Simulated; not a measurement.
# Unnamed-code run on Cr₃Ni (I4/mmm, 4 atoms in the cell): self-consistent single point

Method: PBEsol, PAW files made with PBE (plane waves; the unnamed code).

Input as run:

Unnamed-code input:
```yaml
crystal:
  lattice:
    - [-1.791176, 1.791176, 3.569438]
    - [1.791176, -1.791176, 3.569438]
    - [1.791176, 1.791176, -3.569438]
  atoms:
    - { symbol: Cr, position_ang: [0.000000, 0.000000, 3.569438], spin: 3.0 }
    - { symbol: Cr, position_ang: [0.000000, 1.791176, 1.784719] }
    - { symbol: Cr, position_ang: [1.791176, 0.000000, 1.784719] }
    - { symbol: Ni, position_ang: [0.000000, 0.000000, 0.000000] }
kpoints:
  mp_grid:
    grid: [7, 7, 7]
hamiltonian:
  xc: pbesol
  pseudopotentials:
    paw: { folder: ./paw }
    kind: paw
magnetization:
  spin_polarized: true
scf:
  occupations:
    method: gaussian
    width: 0.272 eV
output:
  forces: true
  eigenvalues: true
  stress: true
```

Log, with long lists cut:

```
WARN basis.ecutwfc = 420 eV, the default
WARN dft: RAYON_NUM_THREADS=1 ignored (pool sized by the plan → 1); use --threads N
Pseudopotentials: kind: paw
Pseudopotential: Cr, paw, valence charge 14
Pseudopotential: Ni, paw, valence charge 18
Crystal: 4 atoms, lattice volume = 45.807 Å³
Basis set: ecut = 420 eV, 899 PW (Γ), exchange–correlation on 60×60×60 points (8 copies of the dense FFT grid, shifted against one another)
Bands: 38, of which v1, the nominal top of the filled ones, is band 30 counted from 1 (29 counted from 0)
Symmetry: 16 space group operations
Space group: I4/mmm (ITA 139), of the structure as read, at distance tolerance 3.6e-5 Å
Magnetic group: BNS 139.531 (UNI 1191), of the structure as read, at distance tolerance 3.6e-5 Å
k-points: 40 of 343
PAW frozen core: Cr, regenerated for the run's functional, and the local potential with it
PAW frozen core: Ni, regenerated for the run's functional, and the local potential with it
Initial density: superposition of atomic densities (chi_scale 0.1, normalization cell)
Starting moments: Σ|m| = 3 μB on 1 of 4 sites
Initial wavefunctions: pseudopotential atomic-orbital guess
Eigensolver: davidson
Functional: x = pbesol(κ = 0.804, μ = 0.12345679012345678), c = pbesol(β = 0.046)
SCF iter   1: F=—  HF=-15858.216358 eV  |F-HF|=—  |Δ(HF+E_count)|=         —  Δρ=1.76e-1 (↑1.76e-1 ↓1.04e-1)  dr2=2.25e1  dr2_m=3.04e0  M=0.793 μB ∫|m|=1.094 μB  β_m=0.30  ethr=3.10e-3  ⟨swp⟩=3.9  Hψ=8830  notcnv=0
Mixer restart at iter 1: flushing history
all-band conjugate gradients solve this SCF's bands
preconditioner: auto → Kerker (q_TF=auto, 2.854 Å⁻¹)
spin=Collinear: Kerker preconditioning applied to the charge; magnetization (m = ρ↑ − ρ↓) channel mixes plain (no charge-response kernel on spin).
SCF iter   2: F=—  HF=-15853.403996 eV  |F-HF|=—  |Δ(HF+E_count)|=    4.81e0  Δρ=1.05e-1 (↑1.05e-1 ↓5.95e-2)  dr2=7.72e0  dr2_m=1.36e0  M=0.793 μB ∫|m|=1.125 μB  β_m=0.49  ethr=3.10e-3  ⟨swp⟩=2.3  Hψ=6418  notcnv=0  defer=93
SCF iter   3: F=—  HF=-15851.939617 eV  |F-HF|=—  |Δ(HF+E_count)|=    1.46e0  Δρ=2.92e-2 (↑2.57e-2 ↓2.92e-2)  dr2=3.40e-1  dr2_m=1.18e-1  M=0.674 μB ∫|m|=1.126 μB  β_m=0.55  ethr=3.10e-3  ⟨swp⟩=2.5  Hψ=6106  notcnv=0  defer=76
SCF iter   4: F=—  HF=-15851.919195 eV  |F-HF|=—  |Δ(HF+E_count)|=   2.04e-2  Δρ=2.37e-2 (↑2.37e-2 ↓2.05e-2)  dr2=6.30e-1  dr2_m=5.16e-2  M=0.595 μB ∫|m|=1.018 μB  β_m=0.53  ethr=5.67e-4  ⟨swp⟩=2.1  Hψ=6687  notcnv=0  defer=43
SCF iter   5: F=—  HF=-15851.898036 eV  |F-HF|=—  |Δ(HF+E_count)|=   2.12e-2  Δρ=6.58e-3 (↑4.47e-3 ↓6.58e-3)  dr2=1.60e-2  dr2_m=5.19e-3  M=0.509 μB ∫|m|=0.952 μB  β_m=0.76  ethr=5.67e-4  ⟨swp⟩=2.0  Hψ=4807  notcnv=0  defer=43
SCF iter   6: F=—  HF=-15851.930162 eV  |F-HF|=—  |Δ(HF+E_count)|=   3.21e-2  Δρ=8.04e-3 (↑7.17e-3 ↓8.04e-3)  dr2=7.84e-2  dr2_m=1.42e-3  M=0.467 μB ∫|m|=0.873 μB  β_m=0.76  ethr=2.66e-5  ⟨swp⟩=2.1  Hψ=4512  notcnv=0  defer=40
SCF iter   7: F=—  HF=-15851.930960 eV  |F-HF|=—  |Δ(HF+E_count)|=   7.98e-4  Δρ=2.56e-3 (↑2.56e-3 ↓2.22e-3)  dr2=4.00e-3  dr2_m=1.20e-3  M=0.445 μB ∫|m|=0.809 μB  β_m=0.82  ethr=2.66e-5  ⟨swp⟩=3.0  Hψ=6090  notcnv=0  defer=40
   [... 3 lines left out ...]
SCF iter  11: F=—  HF=-15851.930667 eV  |F-HF|=—  |Δ(HF+E_count)|=   2.23e-5  Δρ=4.68e-4 (↑4.68e-4 ↓3.35e-4)  dr2=1.60e-4  dr2_m=1.18e-5  M=0.400 μB ∫|m|=0.694 μB  β_m=0.94  ethr=1.53e-7  ⟨swp⟩=2.2  Hψ=4720  notcnv=0  defer=39
SCF iter  12: F=—  HF=-15851.930676 eV  |F-HF|=—  |Δ(HF+E_count)|=   9.57e-6  Δρ=1.20e-4 (↑7.40e-5 ↓1.20e-4)  dr2=1.15e-5  dr2_m=2.63e-7  M=0.393 μB ∫|m|=0.676 μB  β_m=0.96  ethr=1.53e-7  ⟨swp⟩=2.0  Hψ=4839  notcnv=0  defer=39
SCF iter  13: F=—  HF=-15851.930675 eV  |F-HF|=—  |Δ(HF+E_count)|=   9.53e-7  Δρ=2.97e-5 (↑1.61e-5 ↓2.97e-5)  dr2=6.53e-7  dr2_m=2.42e-8  M=0.393 μB ∫|m|=0.676 μB  β_m=0.98  ethr=1.92e-8  ⟨swp⟩=2.0  Hψ=3696  notcnv=0  defer=39
SCF iter  14: F=—  HF=-15851.930675 eV  |F-HF|=—  |Δ(HF+E_count)|=   1.66e-8  Δρ=8.08e-6 (↑4.91e-6 ↓8.08e-6)  dr2=2.48e-8  dr2_m=1.06e-8  M=0.393 μB ∫|m|=0.676 μB  β_m=0.99  ethr=1.09e-9  ⟨swp⟩=2.0  Hψ=3805  notcnv=0  defer=39
SCF iter  15: F=—  HF=-15851.930675 eV  |F-HF|=—  |Δ(HF+E_count)|=   4.45e-9  Δρ=2.42e-6 (↑2.42e-6 ↓1.85e-6)  dr2=4.87e-9  dr2_m=4.02e-10  M=0.392 μB ∫|m|=0.675 μB  β_m=0.99  ethr=4.13e-11  ⟨swp⟩=2.0  Hψ=4975  notcnv=0  defer=39
SCF iter  16: F=-15851.930675 eV  HF=-15851.930675 eV  |F-HF|=6.54e-9  |Δ(HF+E_count)|=  3.71e-10  Δρ=2.19e-6 (↑1.87e-6 ↓2.19e-6)  dr2=6.51e-9  dr2_m=2.81e-11  M=0.392 μB ∫|m|=0.675 μB  ethr=8.12e-12  ⟨swp⟩=3.5  Hψ=9486  notcnv=0
SCF 1 converged in 16 iterations: F = -15851.930675 eV  dr2 = 6.51e-9
SCF converged after 16 iterations
Magnetization: 0.3923 μB (30.1962 up, 29.8038 down)
Absolute magnetization: 0.6761 μB (∫|ρ↑−ρ↓|, with the PAW one-centre terms)
Spin contamination: 0.0570 ħ² per cell (⟨S²⟩ above its minimum at these occupations)
Per-site moments (μB) at R_I (Å): [(0.4127579868750797, 1.0430242867827457), (-0.06229429405673511, 1.0430242867827457), (-0.06229429405673515, 1.0430242867827457), (0.07609877979460689, 1.0430242867827457)]
Free energy (F): -15851.930675 eV
Harris-Foulkes:  -15851.930675 eV  (|F-HF|=6.54e-9)
Internal energy: -15851.736471 eV  (E = F + TS)
E sigma→0 (E₀):  -15851.833573 eV
Entropy (-TS):   -0.194204 eV (-48.551 meV/atom)
Fermi energy:    18.670066 eV
--- Per-component energies (eV) ---
  E_band       = -728.372474
  E_kinetic    = 1250.131270
  E_local      = -6211.910991  (includes V_loc(G=0)·N_el)
  E_nonlocal   = 14.193589
  E_hartree    = 3103.748636
  E_xc         = -459.416683
  E_vxc        = -589.249039  (∫ρ·V_xc dr)
  E_paw        = -5190.542954  (= ΣΔE_a)
  E_vpaw       = -1399.032181  (= ΣTr[D̂ρ^β])
  E_aug_tail   = 0.003011  (compensation charges beyond the density's cutoff)
  E_ewald      = -8358.619638
  E_core_change = 0.677288  (= ΣΔE_core)
  E_smearing   = -0.194204  (= −TS)
  E_closure    = 0.000000  (closes the sum)
  Σ components = -15851.930675   (vs F -15851.930675, Δ=0.00e0)
--- Forces (eV/Å), atoms counted from 1 ---
  atom   1  Cr     0.00000000    -0.00000000    -0.00000000
   [... zero for the other atoms too ...]
  max |Σ_I F_I| component: 1.39e-17 eV/Å
--- Stress (GPa, compression-positive) ---
       -8.695644       0.000000       0.000000
        0.000000      -8.695644       0.000000
       -0.000000       0.000000      -8.653833
  P = ⅓ Tr σ = -8.6817 GPa (-86.817 kbar)
  The stress holds the Pulay correction. Without it, at fixed plane waves, as pw.x and ABINIT print it: P = -8.7444 GPa
--- Band table (eV; the first three rows and the last of 80) ---
  k-point 0 ↑: bands = ["-84.5864", "-52.6945", "-52.4996", "-52.4469", "-45.1463", "-45.1463", "-45.0515", "-24.3459", "-24.1808", "-24.1808", "-24.1730", "-24.1730", "-23.9819", "-23.7075", "-23.7057", "-23.7057", "10.5282", "14.1878", "14.8986", [...]
  k-point 1 ↑: bands = ["-84.5864", "-52.6803", "-52.5011", "-52.4593", "-45.1466", "-45.1462", "-45.0514", "-24.3523", "-24.2277", "-24.1772", "-24.1687", "-24.0908", "-23.9354", "-23.8030", "-23.7155", "-23.7005", "11.0686", "14.5155", "15.1324", [...]
  k-point 2 ↑: bands = ["-84.5864", "-52.6470", "-52.5058", "-52.4871", "-45.1472", "-45.1463", "-45.0514", "-24.3835", "-24.3138", "-24.1887", "-24.1125", "-24.0143", "-23.8856", "-23.8634", "-23.7452", "-23.6933", "12.5229", "15.0473", "15.1208", [...]
  k-point 39 ↓: bands = ["-84.4920", "-52.6413", "-52.5215", "-52.1794", "-45.0376", "-45.0375", "-44.9927", "-24.2813", "-24.2791", "-24.1723", "-24.0491", "-23.8628", "-23.8229", "-23.6234", "-23.5958", "-23.5927", "13.3103", "13.8110", "14.3287", [...]
```

The run converged in 16 iterations.

The starting cell comes from a database of computed structures (which also holds hypothetical and non-ambient phases and stackings), without a prior relaxation at this level. Its lattice was rescaled by a random factor within 2.5 % of one. The moments shrank to a small part of their start, a low-spin state that need not be the lowest. With a pressure of about -9 GPa the cell is away from its equilibrium volume at this level. The unnamed code's pressure includes its estimate of the finite-basis (Pulay) stress.
